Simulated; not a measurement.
La₂O₃ under load (space group P-3m1), PBEsol with spin-orbit coupling, rigid bands run with an electronic-structure code. Condition of this run: hydrostatic pressure 2 GPa (the target of the relaxation). Band gap 3.75 eV, N_c = 1.59e20 cm⁻³ and N_v = 6.71e20 cm⁻³ at 300 K, conductivity masses along z (a = (3.90, 0.00, 0.00) Å; b = (-1.95, 3.37, 0.00) Å; c = (0.00, 0.00, 5.97) Å) of 1.09 mₑ (electrons) and 1.43 mₑ (holes). Take k_BT = 0.02585 eV.

Find the intrinsic carrier density and the intrinsic Fermi level.

n_i = √(N_c N_v) exp(−E_g/2k_BT) = 3.27e20 × exp(−72.53) = 1.0e-11 cm⁻³. The level lies (k_BT/2) ln(N_v/N_c) = 19 meV from mid-gap (positive towards the conduction band). Each 0.1 eV added to the gap lowers n_i by a factor of 6.9.

A film of it is 8 nm thick, with its normal along the direction named. Estimate the confinement energies in an infinite well.

ħ²π²/(2m t²) = 0.376 eV·nm²/(m/mₑ × t²) gives 5.39 meV for electrons and 4.11 meV for holes, so the gap would widen to about 3.76 eV. Finite barriers and nonparabolic bands lower this, and with several valleys or bands the heaviest mass along the normal sets the lowest level, not this average.

What thermal injection velocity √(2k_BT/πm) limits a ballistic channel along the direction named?

5.15e6 cm/s for electrons and 4.50e6 cm/s for holes, a ratio of √(m_h/m_e) = 1.15, for dilute carriers.

Rigid bands with the computed gap; masses take one relaxation time for all states.
